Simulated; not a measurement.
## A computed series for Cs2AgBiBr6: response to strain

Base system: Cs2AgBiBr6 (space group Fm-3m, No. 225).

```xyz
10
Lattice="0.0000 5.5937 5.5937 5.5937 0.0000 5.5937 5.5937 5.5937 0.0000" Properties=species:S:1:pos:R:3 pbc="T T T"
Bi     0.0000     0.0000     0.0000
Ag     5.5937     5.5937     5.5937
Cs     2.7968     2.7968     2.7968
Cs     8.3905     8.3905     8.3905
Br     5.5937     2.8406     5.5937
Br     8.3467     5.5937     5.5937
Br     5.5937     8.3467     5.5937
Br     2.8406     5.5937     5.5937
Br     5.5937     5.5937     2.8406
Br     5.5937     5.5937     8.3467
```

Cartesian axes are those of the cell as printed.

Strains are applied to the cell and any free atomic positions relax; under biaxial strain the out-of-plane vector relaxes too.

Calculations: PBEsol (PAW; 420 eV plane waves; spin-orbit coupling left out).

Notes on the quantities. energy relative to the base: free energy F; in-plane stress: mean in-plane stress (compression positive).

```csv
case,energy relative to the base,out-of-plane strain,band gap,in-plane stress
base,0 meV/atom,–,1.10 eV,–
"biaxial strain +0.75 %, plane normal [001], relaxed out of plane",+0.6 meV/atom,-0.55 %,1.05 eV,-0.3 GPa
"biaxial strain +1.50 %, plane normal [001], relaxed out of plane",+2.2 meV/atom,-1.08 %,1.02 eV,-0.6 GPa
"biaxial strain +2.25 %, plane normal [001], relaxed out of plane",+4.8 meV/atom,-1.58 %,1.00 eV,-0.9 GPa
"biaxial strain +3.00 %, plane normal [001], relaxed out of plane",+8.2 meV/atom,-2.04 %,0.99 eV,-1.1 GPa
```

With Bi present, leaving out spin-orbit coupling can change the band edges. Whether these cells are dynamically stable was not tested.
